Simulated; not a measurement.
NH3 on the 1x1 (100) surface of rock-salt MgO (cut with top plane Mg + O), one in a 2x2 cell, started at the site 'top Mg'

Host crystal: rock-salt MgO, with a band gap (PBE, scalar-relativistic without spin-orbit coupling).

Level of theory: r2SCAN, at the PBE geometry (plane waves to 500 eV, PAW).

Model: 36-atom slab, 6.4 Å thick at the start under the adsorbate (thin: gaps and levels are the slab's own), 3x3x1 mesh, Fermi-Dirac 0.01 eV, dipole correction, single point; on the structure that PBE left under its start's symmetry; no spin, no spin-orbit, no U, no dispersion correction. At the end it is bonded to Mg. In PBE it is, or lies within 0.03 eV of, the lowest of the starts that converged; the order may differ at this level.

- adsorption energy against NH3(g) at the same level: -0.52 eV
- change of the step from the bottom to the top vacuum level, against the clean slab: -1.62 eV
- height of the binding atom over the mean of the host atoms within 0.3 Å of the top one: 2.363 Å
- nearest host atoms of the binding atom: Mg at 2.28 Å, O at 3.07 Å, O at 3.07 Å
- cost: roughly 2.9 core-minutes

A negative adsorption energy means that the adsorbate is more stable on the surface than in its reference.
